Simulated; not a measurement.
Effective masses and thermopower of MgO under load (space group R-3m)

Input:

```
MgO
1.0
   -0.03125     2.11051     2.11051
    2.11051    -0.03125     2.11051
    2.11051     2.11051    -0.03125
Mg O
1 1
Cartesian
  0.00000   0.00000   0.00000
  2.09489   2.09489   2.09489
```

Computed with r2SCAN, rigid bands (plane waves, PAW, scalar-relativistic). Condition of this run: biaxial stress in (111) of -6 GPa (compression positive) (the target of the relaxation). How the cell was made: cell and atoms relaxed with PBEsol, then loaded as said.

- band gap: 5.23 eV
- electron conductivity mass (300 K, dilute): 0.36 mₑ
- hole conductivity mass (300 K, dilute): 1.46 mₑ
- effective density of states N_c (300 K): 5.5e18 cm⁻³
- effective density of states N_v (300 K): 7.3e19 cm⁻³
- density-of-states mass, electrons: 0.37 mₑ
- density-of-states mass, holes: 2.0 mₑ
- Seebeck coefficient, n-type 1e19 cm⁻³, 300 K: -175 μV/K
- best n-type power factor at 300 K for τ = 10 fs (best axis; densities from 1e16 to 1e21 cm⁻³ tried, whether or not they can be reached): 2.4 μW/(cm·K²) at 3e19 cm⁻³
- Seebeck coefficient, p-type 1e19 cm⁻³, 300 K: 395 μV/K

Rigid bands; masses and Seebeck coefficients take one relaxation time τ for all states and one kind of carrier; polarons and phonon drag are left out. Spin-orbit coupling is left out. Geometry: cell and atoms relaxed with PBEsol.
